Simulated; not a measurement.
The starting structures come from a database of crystals and need not be the phases stable at ambient conditions.

## Evanescent states of SrGe(HO2)2 (I-42d, not sure to be the ambient phase, 16 atoms a cell, 11.4 Å³ an atom, -3 GPa at this level) along the normal of (110)

Computed with r2SCAN (plane waves, PAW).

No gap correction and no spin-orbit coupling; mid-gap values are interpolated between computed energies.

Energies count from the valence-band top; κ is the least over a 6×6 mesh across the current.

```json
[
 {"E (eV)": "0.12", "κ (1/Å)": "0.219", "where": "Γ"},
 {"E (eV)": "0.34", "κ (1/Å)": "0.277", "where": "Γ"},
 {"E (eV)": "0.57", "κ (1/Å)": "0.315", "where": "Γ"},
 {"E (eV)": "0.81", "κ (1/Å)": "0.342", "where": "Γ"},
 {"E (eV)": "1.03", "κ (1/Å)": "0.361", "where": "Γ"},
 {"E (eV)": "1.26", "κ (1/Å)": "(withheld)", "where": "Γ"},
 {"E (eV)": "1.50", "κ (1/Å)": "(withheld)", "where": "Γ"},
 {"E (eV)": "1.73", "κ (1/Å)": "(withheld)", "where": "Γ"},
 {"E (eV)": "1.96", "κ (1/Å)": "(withheld)", "where": "Γ"},
 {"E (eV)": "2.19", "κ (1/Å)": "(withheld)", "where": "Γ"},
 {"E (eV)": "2.42", "κ (1/Å)": "(withheld)", "where": "Γ"},
 {"E (eV)": "2.65", "κ (1/Å)": "(withheld)", "where": "Γ"},
 {"E (eV)": "2.88", "κ (1/Å)": "(withheld)", "where": "Γ"},
 {"E (eV)": "3.10", "κ (1/Å)": "(withheld)", "where": "Γ"},
 {"E (eV)": "3.33", "κ (1/Å)": "(withheld)", "where": "Γ"},
 {"E (eV)": "3.56", "κ (1/Å)": "(withheld)", "where": "Γ"},
 {"E (eV)": "3.79", "κ (1/Å)": "0.301", "where": "Γ"},
 {"E (eV)": "4.03", "κ (1/Å)": "0.272", "where": "Γ"},
 {"E (eV)": "4.25", "κ (1/Å)": "0.235", "where": "Γ"},
 {"E (eV)": "4.49", "κ (1/Å)": "0.184", "where": "Γ"},
 {"E (eV)": "4.71", "κ (1/Å)": "0.104", "where": "Γ"}
]
```

Q: What belongs in the gaps?

A: 
- 1.26, κ (1/Å): 0.375
- 1.50, κ (1/Å): 0.384
- 1.73, κ (1/Å): 0.389
- 1.96, κ (1/Å): 0.391
- 2.19, κ (1/Å): 0.391
- 2.42, κ (1/Å): 0.387
- 2.65, κ (1/Å): 0.381
- 2.88, κ (1/Å): 0.372
- 3.10, κ (1/Å): 0.359
- 3.33, κ (1/Å): 0.344
- 3.56, κ (1/Å): 0.325
